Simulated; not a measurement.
A set of related cells and their work function (top / bottom face where they differ).

Cell A: a slab of W (bcc, Im-3m) cut along (110), 21 atoms, oblique cell of 6.37 × 5.51 Å (28.7 Å²), symmetry Cm within 0.02 Å, 10.8 Å thick under 16 Å of vacuum, in-plane vectors held at the crystal's; planes from bottom to top: W4 × 5 | Cl; added, foreign or displaced atoms, above the top plane: Cl bound to 3 W at 2.48–2.62 Å; spin state with PBE: run without spin, k-point mesh 9×10×1.
```xyz
21
Lattice="6.3674 0.0000 0.0000 3.1837 4.5024 0.0000 0.0000 0.0000 27.0078" Properties=species:S:1:pos:R:3 pbc="T T T"
W      0.0025    -0.0056     8.0793
W      3.1811    -0.0055     8.0794
W      1.5919     2.2507     8.0740
W      4.7754     2.2417     8.0749
W      6.3674     2.2465    10.2512
W      3.1837     2.2469    10.2510
W      4.7756    -0.0045    10.2498
W      1.5919    -0.0047    10.2414
W     -0.0001    -0.0052    12.5116
W      3.1839    -0.0046    12.5114
W      1.5919     2.2402    12.5014
W      4.7756     2.2498    12.5015
W      6.3722     2.2407    14.7716
W      3.1788     2.2408    14.7721
W      4.7758    -0.0248    14.7414
W      1.5918    -0.0039    14.7635
W      0.0069    -0.0527    16.9641
W      3.1768    -0.0527    16.9640
W      1.5918     2.3366    16.9754
W      4.7754     2.1897    16.8915
Cl     1.5920     0.7558    18.8859
```

Cell B: a slab of W (bcc, Im-3m) cut along (110), 6 atoms, oblique cell of 3.18 × 2.76 Å (7.2 Å²), symmetry Cm within 0.02 Å, 10.8 Å thick under 16 Å of vacuum, in-plane vectors held at the crystal's; planes from bottom to top: W × 5 | Cl; added, foreign or displaced atoms, above the top plane: Cl bound to 3 W at 2.45–2.60 Å; spin state with PBE: run without spin, k-point mesh 18×20×1.
```yaml
crystal:
  lattice:
    - [3.18370, 0.00000, 0.00000]
    - [1.59185, 2.25122, 0.00000]
    - [0.00000, 0.00000, 27.00777]
  atoms:
    - { symbol: W, position: [0.99913, 0.00184, 0.29940] }
    - { symbol: W, position: [0.49893, 0.00231, 0.37993] }
    - { symbol: W, position: [0.99930, 0.00157, 0.46348] }
    - { symbol: W, position: [0.50173, 0.99667, 0.54680] }
    - { symbol: W, position: [0.01868, 0.96259, 0.62889] }
    - { symbol: Cl, position: [0.35723, 0.28501, 0.69989] }
```

Plane-wave PAW calculations with the program, its default PAW set, cutoff 420 eV, 500 eV for r2SCAN. The structures are at rest with PBE, within the held lattices; other levels are single points on them. Neutral cells; Fermi-Dirac smearing of at most 0.10 eV in the solids, energies taken to zero width. The lattices are those relaxed with PBE, so at other levels the solids can be strained, which adds to the spread. Larger cells are relaxed from a start prepared with the learned potential CHGNet till forces fall under 0.03 eV/Å, which some starts already meet. Cells are local rest points, mostly with their start's symmetry. The runs are scalar-relativistic, without spin-orbit coupling. No Hubbard U is applied. Values are for these cell sizes. A dispersion term ran beside these levels; it doesn't touch the electrons. Vacuum level less Fermi level; the slabs are metallic.

Task: Predict the work function (top / bottom face where they differ) (eV) of each cell with r2SCAN.

Result: 
| cell | r2SCAN |
|---|---|
| A | 4.47 / 4.86 |
| B | 4.11 / 4.87 |

With r2SCAN the top face's value of A exceeds that of B by 0.36 eV.

Task: And at the other levels?

Result: 
```csv
system,PBE
A,4.41 / 4.79
B,4.03 / 4.80
```

With PBE the top face's value of A exceeds that of B by 0.38 eV.
